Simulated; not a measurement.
Related cells compared by their Bader charge of Sn.

Cell A: SnO (P4/nmm), 4 atoms in the cell, k-point mesh 10×10×8 on the run's own vectors.
```yaml
crystal:
  lattice:
    - [3.83596, 0.00000, 0.00000]
    - [0.00000, 3.83596, 0.00000]
    - [0.00000, 0.00000, 4.75840]
  atoms:
    - { symbol: Sn, position: [0.00000, 0.50000, 0.24344] }
    - { symbol: Sn, position: [0.50000, 0.00000, 0.75656] }
    - { symbol: O, position: [0.50000, 0.50000, 0.00000] }
    - { symbol: O, position: [0.00000, 0.00000, 0.00000] }
```

Cell B: SnO2 (rutile, P4₂/mnm), 6 atoms in the cell, k-point mesh 10×8×8 on the run's own vectors.
Space group P4₂/mnm (No. 136); a = b = 4.7935 Å, c = 3.2300 Å, α = β = γ = 90.00°

```tsv
atom	site	symmetry	x	y	z
Sn	2a	m.mm	0.0000	0.0000	0.0000
O	4f	m.2m	0.3062	0.3062	0.0000
```

Computed with an electronic-structure code (plane waves, PAW), its PAW set soft_1, cutoff 420 eV. The structures are at rest with PBE+D3(BJ); other levels are single points on them. Neutral cells; Fermi-Dirac smearing of at most 0.05 eV in the solids, energies taken to zero width. The lattices are those relaxed with PBE+D3(BJ), so at other levels the solids can be strained. No structure search was made; lower ones may exist. Spin-orbit coupling is left out. A dispersion term ran beside these levels; it doesn't touch the electrons. Electrons of density maxima off the nuclei are shared among the atoms. Mean over the atoms, with the range where they differ; positive means electrons lost.

### Question
What does PBE give for the Bader charge of Sn of each cell (e)?

### Answer
| system | PBE |
|---|---|
| A | 1.27 |
| B | 2.48 |

With PBE the value of B exceeds that of A by 1.21 e.

The program is a code for electronic structure.
